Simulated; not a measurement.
A (0,16) black phosphorus nanotube, relaxed period 4.351 Å, atoms relaxed at each strain.

```tsv
strain	energy (meV a period)	axial force (nN)
-0.015	+7.5	-0.44
+0.015	+10.2	+0.48
```

All values below come from PBE (plane waves to 420 eV, PAW). Mesh 1×1×8. No spin polarisation. One-dimensional cell, tube axes 30 Å apart. A hypothetical model, rolled from the flat sheet. Only distortions within the start's symmetry and period were free. Buckling under compression is shut out by symmetry and the short period. Energies are free energies at a Fermi–Dirac width of 0.02 eV, from the unstrained cell.

Mean diameter 18.16 Å.

### Question
Work out the axial stiffness dF/dε in two ways, and what it means for a modulus.

### Answer
From the forces: (+0.48 − (-0.44))/0.030 = 30.7 nN. From the energies: (E₊ + E₋)/(ε² c) = 0.0177 eV/(0.015² × 4.351 Å) = 18.08 eV/Å = 29.0 nN. The two agree to within 6 %. Spread over the circumference π × 18.16 Å, the force value is a sheet stiffness of 5 N/m.
